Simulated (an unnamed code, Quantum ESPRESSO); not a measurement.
LuB₂Ru₃ (P6/mmm, 6 atoms in the cell) computed with different codes at matched settings

Self-consistent single point.

```
CELL_PARAMETERS angstrom
      5.43879     0.00000     0.00000
     -2.71940     4.71013     0.00000
      0.00000     0.00000     3.01059
ATOMIC_POSITIONS crystal
  Lu 0.00000 0.00000 0.00000
  B  0.66667 0.33333 0.00000
  B  0.33333 0.66667 0.00000
  Ru 0.50000 0.00000 0.50000
  Ru 0.50000 0.50000 0.50000
  Ru 0.00000 0.50000 0.50000
```

Shared settings, as the unnamed code writes them: kpoints.mp_grid.grid = 6 6 9; magnetization.spin_orbit = true; scf.occupations.method = gaussian; scf.occupations.width = 0.272 eV. Potentials and cutoffs stand in the table.

```
code                                                                                               model  pressure (GPa)   cutoff
----------------  --------------------------------------------------------------------------------------  --------------  -------
Quantum ESPRESSO  LDA (PZ), spin-orbit coupling, PSlibrary fully relativistic PAW (LDA) pseudopotentials           -9.93    60 Ry
unnamed                                     LDA (PW92) with spin-orbit coupling, PAW files made with PBE           -8.77  default
```

The potentials differ in more than their functional: Lu's 4f electrons are frozen in the core in the Quantum ESPRESSO run (65 electrons in the cell) and are valence electrons in the unnamed-code run (79).

The unnamed code's pressure is given at a fixed set of plane waves, as the other plane-wave codes print theirs; with its correction for the finite basis it is -8.68 GPa. The same LDA comes in different parametrisations, which differ slightly.

The starting cell comes from a database of computed structures (which also holds hypothetical and non-ambient phases and stackings), without a prior relaxation at this level.

Left out of this page: Elk and FLEUR (not drawn, or without a comparable value).

Keys are those of the unnamed code.
